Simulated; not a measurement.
## FeCo, response to strain

Start from FeCo (space group Cmmm, No. 65; a = 2.7816 Å, b = 3.9784 Å, c = 3.9431 Å; ferromagnetic; a cell from a computed database, its experimental status unchecked; relaxed with 0.1 eV smearing). Axes: x, y, z lie along a, b, c of the conventional cell.

Strains are applied to the cell and any free atomic positions relax; under biaxial strain the out-of-plane vector relaxes too.

Level of theory: PBEsol/PAW, scalar-relativistic without spin-orbit coupling.

Notes on the quantities. energy relative to the base: free energy F.

| change | largest site moment | volume per atom | energy relative to the base |
|---|---|---|---|
| base | 2.53 μB | 10.91 Å³ | 0 meV/atom |
| biaxial strain +3.55 %, plane normal [001], relaxed out of plane | (withheld) | (withheld) | – |
| isotropic strain −1.85 % | 2.42 μB | 10.31 Å³ | (withheld) |
| uniaxial strain ε_zz = +0.87 % | 2.54 μB | 11.00 Å³ | +1.0 meV/atom |
| uniaxial strain ε_zz = +4.96 % | 2.58 μB | 11.45 Å³ | (withheld) |
| tensor shear ε_xy = −1.51 % | 2.53 μB | 10.91 Å³ | +4.5 meV/atom |
| tensor shear ε_xz = +3.57 % | 2.51 μB | 10.89 Å³ | +27 meV/atom |

Task: Complete the table.

Result: 
- biaxial strain +3.55 %, plane normal [001], relaxed out of plane, largest site moment: 2.61 μB
- biaxial strain +3.55 %, plane normal [001], relaxed out of plane, volume per atom: 11.39 Å³
- isotropic strain −1.85 %, energy relative to the base: +24 meV/atom
- uniaxial strain ε_zz = +4.96 %, energy relative to the base: +29 meV/atom

The magnetic state is the one reached from the starting moments; the real material's order can differ, and small cells can't hold many antiferromagnetic ones. Whether these cells are dynamically stable was not tested.
